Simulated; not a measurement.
Start from ZrSe2 in the CdI2 type structure (space group P-3m1, No. 164; a = 3.7351 Å, c = 6.0315 Å).

The other end (x = 1) is ZrO$_{2}$ in the CdI2 type structure (space group P-3m1, No. 164): 14.14 Å³/atom, gap 3.97 eV. This layered form is hypothetical (ZrO$_{2}$ is monoclinic baddeleyite at ambient conditions); the mixing energy is taken against it.

Computed with PBE-D3(BJ) (PAW, spin-orbit coupling left out).

Before the change:

| Item | Value |
|---|---|
| Shortest interatomic distance | 2.684 Å |
| Band gap | under 0.05 eV |

It is then changed as follows: O replaces 25.0 % of the Se, ordered in a cell of 6 atoms (starting symmetry P3m1) and fully relaxed.

Starting cell:

```
CELL_PARAMETERS angstrom
     -1.80009    -3.11785     0.00000
     -1.80009     3.11785     0.00000
      0.00000     0.00000   -11.62738
ATOMIC_POSITIONS crystal
  Zr 0.00000 0.00000 0.00000
  Zr 0.00000 0.00000 0.50000
  Se 0.66667 0.33333 0.86747
  Se 0.66667 0.33333 0.36747
  Se 0.33333 0.66667 0.63253
  O  0.33333 0.66667 0.13253
```

### Question
Predict the new shortest interatomic distance, mixing energy, band gap and deviation of the volume from the linear.

### Answer
The shortest interatomic distance shrinks by 0.523 Å, from 2.684 Å to 2.161 Å; the mixing energy comes out as +0.06 eV/atom (to 0.01 eV only: unlike meshes or grids); the band gap goes from under 0.05 eV to zero; the deviation of the volume from the linear (Vegard-type) interpolation is -5.4 %.

These are small ordered cells, not random alloys; other orderings at the same x differ. Each relaxation kept the symmetry of its starting cell; stability was not tested. No spin polarisation for Zr2Se3O. Whether a small gap is open or closed can change with the level of theory.
